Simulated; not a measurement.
**Element substitutions in PbI2**

The reference is PbI$_{2}$ in the CdI2 type structure (space group P-3m1, No. 164; a = 4.4389 Å, c = 6.7413 Å; layered).

Each row replaces one element on all its sites; cell and atoms are relaxed.

All numbers come from PBEsol-D3(BJ) (plane waves to 420 eV, PAW, without spin-orbit coupling).

```
variant  band gap  shortest interatomic distance  c/a ratio     density
-------  --------  -----------------------------  ---------  ----------
base      1.92 eV                        3.184 Å      1.519  6.65 g/cm³
I → Sb       zero                        2.984 Å          …  8.69 g/cm³
Pb → Ge   1.67 eV                              …          …  5.60 g/cm³
Pb → Si   1.25 eV                        2.884 Å      1.600  5.08 g/cm³
```

**Question.** What belongs in the blanks?

**Answer.** 
- I → Sb, c/a ratio: 1.355
- Pb → Ge, shortest interatomic distance: 2.949 Å
- Pb → Ge, c/a ratio: 1.593

With I and Pb present, leaving out spin-orbit coupling can change the band edges. Stability against distortions was not tested. As relaxed here, PbSb2 and SiI2 are hypothetical phases, not in the database extracts checked. All final runs are without spin polarisation.

The program is a first-principles code.
